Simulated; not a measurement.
**Fermi-surface data of CdTe (Fm-3m)**

Input:

```
CdTe
1.0
    0.00000     2.99836     2.99836
    2.99836     0.00000     2.99836
    2.99836     2.99836     0.00000
Cd Te
1 1
Direct
  0.00000   0.00000   0.00000
  0.50000   0.50000   0.50000
```

The numbers are results of PBEsol with spin-orbit coupling, rigid bands (plane waves, PAW), not measurements. Condition of this run: spin-orbit coupling switched on. How the cell was made: cell and atoms relaxed with PBEsol.

| Item | Result |
|---|---|
| density of states at the Fermi level | 1.18 states/(eV·cell), both spins |
| bare Sommerfeld coefficient | 1.40 mJ/(mol of atoms·K²) |
| Drude plasma energy | 4.2 eV |
| root-mean-square Fermi velocity | 5.5e5 m/s |
| resistivity times τ | 28 ×10⁻²² Ω·m·s |

A metal at this level (no band gap); rigid bands, thermally averaged at 300 K, both spins. τ is one relaxation time for all states.

CdTe (Fm-3m) is not the form stable at room temperature and pressure; it is a metastable, high-pressure, high- or low-temperature or hypothetical form.
